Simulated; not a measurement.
Starting geometry of a relaxation of a model of amorphous carbon (C$_{80}$), as a relaxation without the moments of this run left it. It is a model cell: composition and starting density were chosen by hand, and all elements were melted together.

```xyz
80
Lattice="9.2234 0.0000 0.0000 0.0000 9.2234 0.0000 0.0000 0.0000 9.2234" Properties=species:S:1:pos:R:3 pbc="T T T"
C      2.9394     1.7618     8.5207
C      3.0616     1.1100     6.1530
C      8.2526     4.9790     8.0136
C      4.7234     4.2464     4.9103
C      8.8834     1.3990     0.6345
C      0.7416     7.4069     6.6159
C      6.0781     3.6021     1.0088
C      8.5266     4.1574     5.8104
C      3.6862     8.7767     2.1129
C      1.6056     8.2145     5.7967
C      1.7134     2.5616     0.8962
C      7.7777     3.5153     8.0239
C      6.7778     8.8125     5.8288
C      7.6748     1.3666     4.6572
C      0.8533     4.4629     2.2342
C      0.2147     6.2709     6.0475
C      7.9284     1.7387     3.3158
C      6.0913     7.5856     6.0005
C      8.2677     8.0545     0.8370
C      6.6852     2.9260     9.0450
C      2.8478     2.9008     0.1253
C      9.0894     4.6243     4.5131
C      5.9856     1.6283     8.9234
C      1.6698     8.0986     4.4096
C      9.0806     4.0723     3.2382
C      3.8780     3.1913     6.9351
C      5.8069     6.4632     5.0947
C      8.1707     5.9769     8.9807
C      5.9209     5.0895     2.9356
C      5.5582     7.5752     7.2806
C      3.0817     7.4343     1.9627
C      2.1541     9.2156     3.7699
C      7.5344     1.8340     6.0029
C      5.6399     8.6568     8.1767
C      8.7590     5.2153     6.7099
C      3.4831     6.5797     0.8711
C      3.6260     1.9407     4.9863
C      6.4558     4.8544     1.5801
C      8.1377     2.6216     0.0046
C      8.7270     2.7451     1.3470
C      0.5841     7.9269     7.9268
C      6.9657     7.3446     2.9429
C      4.5376     5.4350     7.1010
C      3.9039     4.3239     7.7524
C      8.2510     0.2087     1.2554
C      7.4812     7.0892     1.6434
C      5.2547     2.6110     1.6451
C      5.0343     5.3996     5.7080
C      8.8255     7.3793     8.9212
C      0.7794     3.3833     1.3823
C      1.5937     9.0334     7.8807
C      7.9101     3.0738     6.5332
C      3.2418     4.2314     9.0887
C      4.6052     0.0562     1.1011
C      0.4854     5.9204     4.6894
C      6.9045     0.7102     6.7131
C      2.8577     5.2828     0.8370
C      1.2838     6.8291     3.8267
C      2.0401     6.6084     2.6520
C      5.0989     4.0603     3.5542
C      1.9416     0.7563     8.8134
C      5.2211     1.3781     0.8657
C      6.2438     0.6574     7.9449
C      7.2507     0.0230     4.6129
C      2.1982     0.0088     6.5437
C      1.1123     1.3557     0.5036
C      7.7670     0.4805     2.5138
C      3.2673     0.4828     3.1445
C      7.2715     8.6613     3.3665
C      3.3940     1.9181     7.2568
C      8.3275     2.9189     2.7405
C      4.7688     6.5723     7.8571
C      7.3490     5.8568     0.9851
C      4.3545     7.0514     9.1433
C      6.2365     6.3086     3.6900
C      4.6960     2.7973     2.9308
C      1.9229     5.3460     1.9570
C      3.8639     1.7642     3.6055
C      4.8816     8.3636     0.0831
C      4.1015     3.1748     5.5491
```

Calculation: PBE-D3(BJ), scalar-relativistic without spin-orbit coupling (plane waves to 420 eV, PAW). Sampling: one k-point at (1/4, 1/4, 1/4); Fermi-Dirac width 0.01 eV; collinear spin, started from moments on atoms (at the end a net moment of 0.0 μB, with unpaired spins of both signs, a broken-symmetry state; no other order was tried). One k-point is coarse where levels lie close to the Fermi energy, as here: forces can move by some tenths of an eV/Å on a denser mesh. The cell may change its volume, not its shape.

Neighbours within C-C 1.72 Å count as bonded.

Problem. What does the relaxation do?

Solution. The energy falls by 1 meV/atom in 9 steps, and the largest force component goes from 0.33 to 0.024 eV/Å. Self-consistency was reached. The volume changes by +0.2 %, to 786.4 Å³ (the energy change holds a step of up to some meV/atom where a fresh plane-wave basis is taken at the new cell). Stress components of up to 3.8 GPa stay. Mean coordination at one set of cut-offs (metal atoms count anions alone where O, N, F or Cl are present): C 3.05 to 3.05.

Problem. Which 6 atoms move most, and how (Å, apart from the cell's own change and a common shift)?

Solution. 
| atom | dx | dy | dz |
|---|---|---|---|
| C10 | -0.13 | 0.06 | -0.01 |
| C65 | -0.10 | 0.05 | -0.02 |
| C32 | 0.07 | -0.01 | 0.05 |
| C6 | -0.07 | 0.03 | 0.00 |
| C51 | -0.05 | 0.03 | -0.01 |
| C2 | -0.05 | 0.02 | -0.01 |
